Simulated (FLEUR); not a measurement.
A self-consistent single point of SrF2 (Fm-3m, 3 atoms in the cell) with FLEUR.

Computed with PBE, all-electron FLAPW (FLEUR), scalar-relativistic valence.

The change in words: lattice scaled by 0.98. Reference geometry:
```xyz
3
Lattice="0.0000 2.8474 2.8474 2.8474 0.0000 2.8474 2.8474 2.8474 0.0000" Properties=species:S:1:pos:R:3 pbc="T T T"
Sr     0.0000     0.0000     0.0000
F      4.2711     4.2711     4.2711
F      1.4237     1.4237     1.4237
```

Reference input (self-consistent single point, DFT, PBE, all-electron FLAPW (FLEUR), scalar-relativistic valence): Kmax = 3.9 1/bohr; GmaxXC = 11.7 1/bohr; xcFunctional = pbe; jspins = 1; l_soc = F; mode = hist; fermiSmearingEnergy = 0.0001 Htr; mesh (inpgen div1-3) = 8 8 8; inpgen gamma flag = true; Gmax = 11.7 1/bohr; numbands = 0; maxIterBroyd = 99. This run's input differs from it in these lines:

```diff
@@ -6,3 +6,3 @@
 0.7071067812 0.7071067812 -0.0000000000
-7.6095769885
+7.4573848074
 1.0 1.0 1.0
@@ -44,5 +44,5 @@
          <bravaisMatrix>
-            <row-1>    0.0000000000000000     5.3807834906318242     5.3807834906318242</row-1>
-            <row-2>    5.3807834906318242     0.0000000000000000     5.3807834906318242</row-2>
-            <row-3>    5.3807834906318242     5.3807834906318242     0.0000000000000000</row-3>
+            <row-1>    0.0000000000000000     5.2731673673303963     5.2731673673303963</row-1>
+            <row-2>    5.2731673673303963     0.0000000000000000     5.2731673673303963</row-2>
+            <row-3>    5.2731673673303963     5.2731673673303963     0.0000000000000000</row-3>
          </bravaisMatrix>
```

The program printed (abridged):

```
 Iteration:     1   Distance:      14.21487861 me/bohr^3
 Iteration:     2   Distance:      12.26412078 me/bohr^3
 Iteration:     3   Distance:       5.21352378 me/bohr^3
 Iteration:     4   Distance:       4.69113256 me/bohr^3
 Iteration:     5   Distance:       0.99679216 me/bohr^3
   [... 6 lines left out ...]
 Iteration:    12   Distance:       0.00058166 me/bohr^3
 Iteration:    13   Distance:       0.00038293 me/bohr^3
 Iteration:    14   Distance:       0.00002402 me/bohr^3
 Iteration:    15   Distance:       0.00000169 me/bohr^3
 Run finished successfully
 Stop message:
   Structural relaxation: Done

[file out, last iteration]
             iter=     16
[...]
          total density-effective poten   -5.4429830016E+03
          total charge density-energy d   -1.2621532184E+02
 Updated energy parameters for spin:           1
[...]
 fermi energy and band-weighting factors:
    0.578532    0.578532    0.716755

[...]
FERMIE:
          first approx. to ef    (T=0)  :   0.071606 htr   (energy of the highest occ. eigenvalue)
          number of occ. states  (T=0)  :        348
          first approx. to seigv (T=0)  :  -6.211082 htr
          sum of weights of occ. states :  12.000000
          sum of semicore charge        :   0.000000 e
FERHIS:  Fermi-Energy by histogram:
          bandgap                     :   0.286419 htr
   [... lines left out ...]
          charge neutrality (T=0)     :   0.000000    (zero if the highest occ. eigenvalue is "entirely" occupied)
 Direct bandgap for spin            1 :   0.29006685398610971       Htr
 ---->    free energy=                     -3379.8688427638 htr
   [... lines left out ...]
      extrapolation for T->0
 ---->    total electron energy=           -3379.8688427638 htr
 ***** TOTAL FORCES ON ATOMS *****
 TOTAL FORCE FOR ATOM TYPE=  1  X=  0.000   Y=  0.000   Z=  0.000
                       FX_TOT= 0.000000 FY_TOT= 0.000000 FZ_TOT= 0.000000
 TOTAL FORCE FOR ATOM TYPE=  2  X= -2.637   Y= -2.637   Z= -2.637
                       FX_TOT= 0.000000 FY_TOT= 0.000000 FZ_TOT= 0.000000
 Structural relaxation: Done
```

The run converged in 15 iterations. FLEUR gives forces in its relaxation mode, with a further iteration, so its stop message speaks of a relaxation. Against the reference run the free energy goes up by 53.7 meV/atom and the gap on the mesh goes from 7.395 to 7.794 eV.

The starting cell comes from a database of computed structures (which also holds hypothetical and non-ambient phases and stackings), without a prior relaxation at this level. Its lattice was rescaled by a random factor within 2.5 % of one. For this run, on top of that: lattice scaled by 0.98. Values depend on the basis (sphere radii, cutoffs, local orbitals), which need not be converged.
